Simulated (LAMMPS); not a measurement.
Pressure dependence of SiO2 (stishovite, a high-pressure form) at 1440 K, from the crystal.

Computed with classical MD, Buckingham potential of van Beest, Kramer and van Santen, Phys. Rev. Lett. 64, 1955 (1990), used with rigid ions (no shells), PPPM sums, short-range terms cut at 10 Å, modified for these runs by an r^-4 repulsive force inside the short-range force's maximum, run in LAMMPS.

```tsv
P (GPa)	state	volume	coordination number of O by Si
0	crystal; no diffusion seen in 21 ps	7.8559 ± 0.0007 Å³/atom	3.00 (counted to 2.54 Å)
2	crystal; no diffusion seen in 21 ps	7.810 ± 0.001 Å³/atom	3.00 (counted to 2.54 Å)
5	crystal; no diffusion seen in 21 ps	7.743 ± 0.001 Å³/atom	3.00 (counted to 2.50 Å)
```

Caution: in nature stishovite is only metastable at these pressures, whatever the temperature, and short runs keep a crystal in its starting form.

Caution: a run this short can hold a crystal over, or a liquid under, the potential's own melting point, which these runs don't give.

Estimate the isothermal bulk modulus at zero pressure. A parabola P(ln V) through the three points gives −dP/d ln V = 350 GPa at zero pressure.

States go by the mean squared displacement: a species diffuses where it passes 1.5 Å², still rises and gives D over 1e-6 cm²/s; a crystal has left its structure where atoms lie 0.35 Å off their sites on average or a cubic box changes its shape by 3 %, or the axial ratios of another lie 8 % off the starting cell's, which the potential's own relaxation can also do.

The ± values are statistical; the model's systematic error is not in them.
